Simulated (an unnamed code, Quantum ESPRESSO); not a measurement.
An unnamed-code input for a self-consistent single point of MgZnCu (Imma, 6 atoms in the cell) (DFT, LDA (PW92), plane waves, PAW files made with PBE):

Unnamed-code input:
```yaml
# MgZnCu
crystal:
  lattice:
    - [-2.484293, 2.514637, 3.510729]
    - [2.484293, -2.514637, 3.510729]
    - [2.484293, 2.514637, -3.510729]
  atoms:
    - { symbol: Mg, position: [0.123150, 0.873150, 0.250000] }
    - { symbol: Mg, position: [0.876850, 0.126850, 0.750000] }
    - { symbol: Zn, position: [0.500000, 0.500000, 0.500000] }
    - { symbol: Zn, position: [0.500000, 0.000000, 0.000000] }
    - { symbol: Cu, position: [0.500000, 0.500000, 0.000000] }
    - { symbol: Cu, position: [0.000000, 0.500000, 0.500000] }
kpoints:
  mp_grid:
    grid: [5, 5, 5]
hamiltonian:
  xc: lda
  pseudopotentials:
    paw: { folder: ./paw }
    kind: paw
scf:
  occupations:
    method: fermi_dirac
    width: 0.0073 Ry
output:
  forces: true
  eigenvalues: true
  stress: true
```

**Question.** Translate this input to Quantum ESPRESSO.

**Answer.** This is the input that was run; spellings and numerical settings could be chosen otherwise.

```fortran
&control
   calculation = 'scf'
   prefix = 'MgZnCu'
   outdir = './work'
   pseudo_dir = './'
   tprnfor = .true.
   tstress = .true.
/
&system
   ibrav = 0
   nat = 6
   ntyp = 3
   ecutwfc = 50
   ecutrho = 400
   occupations = 'smearing'
   smearing = 'fd'
   degauss = 0.0073499
/
&electrons
   conv_thr = 1e-10
/
ATOMIC_SPECIES
Mg    24.3050  mg_lda_v1.4.uspp.F.UPF
Zn    65.3800  zn_lda_v1.uspp.F.UPF
Cu    63.5460  cu_lda_v1.2.uspp.F.UPF
ATOMIC_POSITIONS bohr
Mg    4.6946333833   -2.3759876164    4.9511902605
Mg    0.0000000000    7.1279628493    1.6831260473
Zn    2.3473166917    2.3759876164    3.3171581539
Zn   -2.3473166917    2.3759876164    3.3171581539
Cu    0.0000000000    0.0000000000    6.6343163078
Cu    4.6946333833    0.0000000000    0.0000000000
K_POINTS automatic
5 5 5  0 0 0
CELL_PARAMETERS angstrom
  -2.4842930000     2.5146370000     3.5107290000
   2.4842930000    -2.5146370000     3.5107290000
   2.4842930000     2.5146370000    -3.5107290000
```

Basis, cutoffs, solver keys and any potentials are the target program's own. This input uses DFT, LDA (PZ), plane waves, GBRV 1.5 ultrasoft (LDA) pseudopotentials. LDA parametrisations can differ slightly between programs. The width in Ry is rounded to four decimals.

The starting cell comes from a database of computed structures (which also holds hypothetical and non-ambient phases and stackings), without a prior relaxation at this level. Its lattice was rescaled by a random factor within 2.5 % of one. For this run, on top of that: lattice scaled by 0.98.
